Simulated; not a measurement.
System: MgO (model structure, from the CsCl type, Pm-3m, No. 221). Method: PBE0 form with 35 % exact exchange (PAW).

Settings: plane-wave cutoff 460 eV, 10×10×10 k mesh, Fermi–Dirac smearing 0.01 eV, scalar-relativistic PAW data made under PBE.

The cell is the one relaxed with PBEsol. Conventional cell: a = 2.6334 Å, b = 2.6334 Å, c = 2.6334 Å, α = 90.00°, β = 90.00°, γ = 90.00°.

```
CELL_PARAMETERS angstrom
      2.63342     0.00000     0.00000
      0.00000     2.63342     0.00000
      0.00000     0.00000     2.63342
ATOMIC_POSITIONS crystal
  Mg 0.00000 0.00000 0.00000
  O  0.50000 0.50000 0.50000
```

Question: List the 5 lowest band energies at Γ above −25 eV (eV, relative to the valence band maximum), grouping those that round alike.

Answer: At Γ: -20.86, -1.10 (×3), 5.76.

Note: the cell keeps the symmetry of its start, so it can be a saddle point; cell and atoms aren't relaxed at this level (pressure -4.9 GPa).

A model structure was made by putting elements into a prototype or built by hand; it is no filed structure, need not be a known phase, and can be a saddle point held by its symmetry.
